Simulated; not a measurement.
The reference is CdTe in the zinc blende structure (space group F-43m, No. 216; a = 6.409 Å). Axes: x, y, z lie along the cube axes.

Method: LDA, PAW, cutoff 420 eV, spin-orbit coupling left out.

The change: biaxial strain +1.50 %, plane normal [001], relaxed out of plane (Cartesian); in-plane vectors clamped, the third vector and the atoms free.

### Question
Predict the new out-of-plane strain.

### Answer
The out-of-plane strain amounts to -2.08 %.

### Question
Estimate the hole mass of the strained crystal at this level, without spin-orbit coupling.

### Answer
The hole mass amounts to 0.045 mₑ out of plane, 0.47 mₑ in plane (at Γ).

Spin-orbit coupling, left out here, splits the valence band top of CdTe by much more than this strain does, so the real hole masses differ markedly from these. LDA also makes the band gap far too small, which makes the light out-of-plane mass too small. The levels and masses belong to the bands next to the band gap. Masses are band curvatures over ±0.01 Å⁻¹ around the edge. Stability against distortions was not tested.
